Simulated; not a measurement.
```
CsPbCl3
1.0
    5.70353     0.00000     0.00000
    0.00000     5.70353     0.00000
    0.00000     0.00000     5.74649
Cs Pb Cl
1 1 3
Direct
  0.00000   0.00000   0.00000
  0.50000   0.50000   0.50000
  0.00000   0.50000   0.50000
  0.50000   0.50000   0.00000
  0.50000   0.00000   0.50000
```

No spin polarisation.

Level of theory: PBE, PAW, cutoff 420 eV, without spin-orbit coupling, earlier PAW set. k-mesh 6×6×6 (Γ-centred); smearing 0.05 eV (Fermi–Dirac).

**Question.** What electron mass does the calculation give?

**Answer.** 0.12 mₑ out of plane, 0.91 mₑ in plane (at R).

**Question.** Predict the band gap.

**Answer.** 2.15 eV.

With Pb present, leaving out spin-orbit coupling can change the band edges. The cells carry an imposed strain or load. Effective masses come from finite differences of ±0.01 Å⁻¹. Stability against distortions was not tested. The cell was made from CsPbCl3 in the cubic perovskite structure (space group Pm-3m, No. 221) by this change: biaxial strain −0.56 %, plane normal [001], relaxed out of plane. Many cubic perovskites are stable only at high temperature; tilts and polar distortions were not tested. This is not the structure that CsPbCl3 has at room temperature and ambient pressure.
